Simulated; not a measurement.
Cost and result by functional for the adsorption energy of NH3 on the 1x1 (0001) surface of hexagonal WC (cut with top plane W), one in a 2x2 cell, started at the site 'top W', in the program (plane waves, PAW). Single points on the PBE structure, on one kind of machine; costs are rough ratios of the slab run's core time (references not counted) to the cheapest single point. r2SCAN's cost holds its higher cutoff (500 against 420 eV). The yardstick is r2SCAN, the highest level run here, not a measurement.

Slab: 32 atoms, 8.4 Å thick at the start under the adsorbate (thin: gaps and levels are the slab's own); k 6x6x1, smearing 0.1 eV, dipole-corrected; 12 atoms held, the rest relaxed; held to the start's symmetry, so lower structures may exist; no spin, no spin-orbit, no U, no dispersion correction. At the end it is bonded to W. In PBE it is, or lies within 0.03 eV of, the lowest of the starts that converged. These notes are the PBE run's. Adsorption energies are against NH3(g). A negative adsorption energy means that the adsorbate is more stable on the surface than in its reference.

```tsv
functional	relative cost	adsorption energy (eV)	less r2SCAN (eV)
RPBE	1	-0.64	0.38
r2SCAN	2	-1.02	0.00
PBE (the relaxed run's value)	–	-0.92	0.10
```

Of the other levels, PBE lies closest to r2SCAN (0.10 eV) and RPBE furthest (0.38 eV). Differences are of unrounded values. Closeness to the yardstick is no proof of accuracy.

The program is a first-principles code.
